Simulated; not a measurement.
## In(P,As,Sb): In$_{8}$As$_{3}$PSb$_{4}$

A 16-atom cell of In(P,As,Sb) started in the zinc blende structure, site fractions P 0.125, As 0.375, Sb 0.500, short-range order -0.12 among the nearest mixed sites (0 is random, a negative value favours unlike neighbours), space group Cm at the end.

The mixing enthalpy is taken against the end members in the zinc blende type, relaxed in the same cell and mesh.

Levels used, each named beside its values: PBE (plane waves to 420 eV, PAW); HSE06 (plane waves to 420 eV, PAW). Geometries and values that name no level are of the first. Scalar-relativistic, without spin–orbit coupling; with elements this heavy it can move edges by tenths of an eV. Its k-point mesh 4×4×4, Fermi–Dirac width 0.01 eV. HSE06 ran on meshes of its own (3×3×3); its edges and gaps are taken over the mesh and over extra points off it, mostly where PBE has its edges.

- volume per atom = 32.56 Å³
- In–Sb bonds (within 1.22 times the sum of covalent radii) = 2.832 Å on average, from 2.806 to 2.864 (16)
- As–In bonds (within 1.22 times the sum of covalent radii) = 2.720 Å on average, from 2.674 to 2.753 (12)
- In–P bonds (within 1.22 times the sum of covalent radii) = 2.652 Å on average, from 2.614 to 2.689 (4)
- mixing enthalpy per site of the mixed sublattice = 63 meV
- departure of the mean lattice parameter from Vegard's line = under 0.15 %, inside the noise of the relaxations
- PBE gap over the mesh and listed points off it = closed or nearly so
- HSE06 gap (3×3×3 mesh) = 0.03 eV

```
CELL_PARAMETERS angstrom
     -0.00170     6.38519     6.38147
      6.38987    -0.00638     6.38615
      6.38348     6.38348     0.00000
ATOMIC_POSITIONS crystal
  In 0.00935 0.99004 0.00848
  In 0.00935 0.99004 0.49214
  In 0.01094 0.49917 0.99494
  In 0.99059 0.51259 0.49841
  In 0.48505 0.00505 0.00495
  In 0.50719 0.97822 0.50729
  In 0.49370 0.51140 0.98453
  In 0.49370 0.51140 0.51038
  As 0.12246 0.12735 0.12509
  Sb 0.12557 0.12461 0.62491
  As 0.12559 0.62457 0.12522
  As 0.12559 0.62457 0.62462
  Sb 0.62527 0.12593 0.12484
  Sb 0.62527 0.12593 0.62396
  Sb 0.62439 0.62513 0.12524
  P  0.62599 0.62400 0.62500
```
